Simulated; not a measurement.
## A computed series for TlBiS2: response to strain

The parent structure is TlBiS2 (space group R-3m, No. 166; a = 4.1572 Å, c = 22.3342 Å (hexagonal axes)). Axes: x lies along a and z along c of the hexagonal cell.

Strains are applied to the cell and any free atomic positions relax.

Level of theory: PBE/PAW, scalar-relativistic without spin-orbit coupling.

Computed cases, in order: uniaxial strain ε_xx = −3.00 %; uniaxial strain ε_xx = −2.40 %; uniaxial strain ε_xx = −1.80 %; uniaxial strain ε_xx = −1.20 %; uniaxial strain ε_xx = −0.60 %; the unstrained base.

### Question
Between which two neighbouring cases does the gap turn between direct and indirect?

### Answer
Between uniaxial strain ε_xx = −3.00 % (0.42 eV, indirect, Γ → L₂) and uniaxial strain ε_xx = −2.40 % (0.46 eV, direct at Γ). The whole series: uniaxial strain ε_xx = −3.00 %: 0.42 eV, indirect, Γ → L₂; uniaxial strain ε_xx = −2.40 %: 0.46 eV, direct at Γ; uniaxial strain ε_xx = −1.80 %: 0.47 eV, direct at Γ; uniaxial strain ε_xx = −1.20 %: 0.48 eV, direct at Γ; uniaxial strain ε_xx = −0.60 %: 0.49 eV, direct at Γ; the unstrained base: 0.50 eV, direct at Γ.

With Bi and Tl present, leaving out spin-orbit coupling can change the band edges. Stability against distortions was not tested. k-point labels follow each cell's own Brillouin zone.
